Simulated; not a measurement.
Consider SnSe in the rock salt structure (space group Fm-3m, No. 225; a = 6.060 Å).

Method: Kohn–Sham DFT with the PBE functional, run with PAW and 420 eV plane waves, scalar-relativistic without spin-orbit coupling, earlier PAW set.

Before the change:

- Pressure = 0.0 GPa

The change: the cell is scaled by 0.9559 in all directions; the atoms relax in the strained cell.

Task: How does this affect the pressure?

Result: The pressure goes from zero to 8.8 GPa.

Task: Predict the new energy relative to the base.

Result: The energy rises by 86 meV/atom.

Stability against distortions was not tested. All final runs are without spin polarisation. Gaps under 0.05 eV, about the width of the smearing, are given as zero.
